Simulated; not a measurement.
Given:

```yaml
crystal:
  lattice:
    - [0.00000, 2.84572, 2.60221]
    - [2.84572, 0.00000, 2.60221]
    - [2.84572, 2.84572, 0.00000]
  atoms:
    - { symbol: Ga, position: [0.00000, 0.00000, 0.00000] }
    - { symbol: P, position: [0.25000, 0.25000, 0.25000] }
```

The numbers are results of PBE with spin-orbit coupling, rigid bands (plane waves, PAW), not measurements. Condition of this run: biaxial stress in (001) of -5.6 GPa (compression positive) (the target of the relaxation). Geometry: cell and atoms relaxed with PBEsol, then loaded as said.

**Question.** Predict the hole conductivity mass (n e² τ/σ) at 300 K, by direction if it differs.

**Answer.** 0.43 (x), 0.43 (y), 0.145 (z) mₑ.

**Question.** Predict the electron conductivity mass (n e² τ/σ) at 300 K, by direction if it differs.

**Answer.** 0.25 (x), 0.25 (y), 0.89 (z) mₑ.

**Question.** And the band gap?

**Answer.** 0.86 eV at this level; semilocal functionals usually fall short of the measured gap.

Rigid bands, one relaxation time for all states, no polarons. Geometry: cell and atoms relaxed with PBEsol.
